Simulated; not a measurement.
This concerns the surface energy of the W(110) slab, the mean of its two faces. Reaction: 6 W (bcc) → cell A.

A: a slab of W (bcc, Im-3m) cut along (110), 6 atoms, oblique cell of 2.76 × 4.50 Å (7.2 Å²), symmetry Cmme, 11.1 Å thick under 16 Å of vacuum, in-plane vectors held at the crystal's; planes from bottom to top: W × 6; all atoms within 0.5 Å of the crystal's sites, so no reconstruction; spin state with PBE: run without spin.

Method: PAW, neutral cells at 0 K with nuclei at rest, on structures from PBE. The program runs with its PAW set soft_1. Other levels take these structures. The lattices are those relaxed with PBE, so at other levels the solids can be strained, which adds to the spread. A dispersion term (D3(BJ), or D4 for r2SCAN) was computed beside these levels and is taken off wherever the name lacks it. Spin-orbit coupling is left out.

Measured surface energy, not of this face alone: 3.27 J/m² (averaged over many facets (from liquid surface tension); sources disagree; as tabulated in arXiv:1904.00263). It is no value for one ideal face, so it sets the scale and ranks no level.

Question: What do the levels (PBE, LDA, PBEsol, RPBE, r2SCAN) give beside the measured value?

Answer: 
```csv
Level,computed (J/m²),computed less measured
PBE,3.26,-0.01
LDA,3.65,0.38
PBEsol,3.57,0.30
RPBE,3.08,-0.19
r2SCAN,3.54,0.27
```

The levels span 0.57 J/m², from RPBE (3.08) to LDA (3.65).
